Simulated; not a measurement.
Unnamed-code run on Sc (P-3m1, 2 atoms in the cell): self-consistent single point.

Computed with PBE (plane waves, PAW; the unnamed code).

```
CELL_PARAMETERS angstrom
      1.65996    -2.87514     0.00000
      1.65996     2.87514     0.00000
      0.00000     0.00000     5.28581
ATOMIC_POSITIONS crystal
  Sc 0.33333 0.66667 0.25946
  Sc 0.66667 0.33333 0.75000
```

Reference input (self-consistent single point, DFT, PBE, plane waves, default PAW files): basis.ecutwfc = 420 eV; kpoints.mp_grid.grid = 11 11 6; hamiltonian.xc = pbe; hamiltonian.pseudopotentials = {kind: paw} (the program's default PAW files); scf.occupations.method = fermi_dirac; scf.occupations.width = 0.1 eV. This run's input differs from it in these lines:

Unnamed-code input:
```diff
@@ -12,3 +12,3 @@
   mp_grid:
-    grid: [11, 11, 6]
+    grid: [18, 18, 10]
 hamiltonian:
@@ -19,4 +19,4 @@
   occupations:
-    method: fermi_dirac
-    width: 0.1 eV
+    method: gaussian
+    width: 0.5 eV
 output:
```

The program printed (abridged):

```
SCF iter   1: F=—  HF=-4271.844719 eV  |F-HF|=—  |Δ(HF+E_count)|=         —  Δρ=1.44e-3  dr2=8.31e-4  ethr=1.77e-3  ⟨swp⟩=3.1  Hψ=18719  notcnv=0
all-band conjugate gradients solve this SCF's bands
preconditioner: auto → none
SCF iter   2: F=—  HF=-4271.844325 eV  |F-HF|=—  |Δ(HF+E_count)|=   3.94e-4  Δρ=9.22e-4  dr2=3.83e-4  ethr=3.78e-6  ⟨swp⟩=2.4  Hψ=10138  notcnv=0
SCF iter   3: F=—  HF=-4271.844443 eV  |F-HF|=—  |Δ(HF+E_count)|=   1.18e-4  Δρ=1.51e-4  dr2=3.07e-5  ethr=1.74e-6  ⟨swp⟩=2.0  Hψ=6257  notcnv=0
SCF iter   4: F=—  HF=-4271.844436 eV  |F-HF|=—  |Δ(HF+E_count)|=   6.76e-6  Δρ=9.24e-5  dr2=1.89e-5  ethr=1.40e-7  ⟨swp⟩=2.0  Hψ=7769  notcnv=0
SCF iter   5: F=—  HF=-4271.844434 eV  |F-HF|=—  |Δ(HF+E_count)|=   2.95e-6  Δρ=3.85e-5  dr2=2.56e-6  ethr=8.57e-8  ⟨swp⟩=1.2  Hψ=5423  notcnv=0
SCF iter   6: F=—  HF=-4271.844433 eV  |F-HF|=—  |Δ(HF+E_count)|=   4.17e-7  Δρ=9.87e-6  dr2=1.55e-7  ethr=1.17e-8  ⟨swp⟩=2.0  Hψ=6630  notcnv=0
SCF iter   7: F=-4271.844433 eV  HF=-4271.844433 eV  |F-HF|=1.67e-9  |Δ(HF+E_count)|=   2.34e-8  Δρ=1.38e-6  dr2=2.32e-9  ethr=4.55e-10  ⟨swp⟩=3.0  Hψ=13803  notcnv=0
SCF 1 converged in 7 iterations: F = -4271.844433 eV  dr2 = 2.32e-9
Free energy (F): -4271.844433 eV
Internal energy: -4271.415006 eV  (E = F + TS)
E sigma→0 (E₀):  -4271.629719 eV
Entropy (-TS):   -0.429428 eV (-214.714 meV/atom)
Fermi energy:    9.019517 eV
--- Forces (eV/Å), atoms counted from 1 ---
  atom   1  Sc    -0.00000000    -0.00000000    -0.15646275
  atom   2  Sc     0.00000000     0.00000000     0.15646275
--- Stress (GPa, compression-positive) ---
       -0.375088       0.000000       0.000000
        0.000000      -0.375088      -0.000000
        0.000000      -0.000000      -0.916176
  P = ⅓ Tr σ = -0.5555 GPa (-5.555 kbar)
  The stress holds the Pulay correction. Without it, at fixed plane waves, as pw.x and ABINIT print it: P = -0.5784 GPa
```

The run converged in 7 iterations. Against the reference run the free energy falls by 85.5 meV/atom, the pressure goes from -0.97 to -0.56 GPa and the largest force goes from 0.171 to 0.156 eV/Å.

The starting cell has typed, rounded lattice constants, without a prior relaxation at this level. Its lattice was rescaled by up to half a per cent. One atom was moved a little off its site on purpose. The unnamed code's pressure includes its estimate of the finite-basis (Pulay) stress.
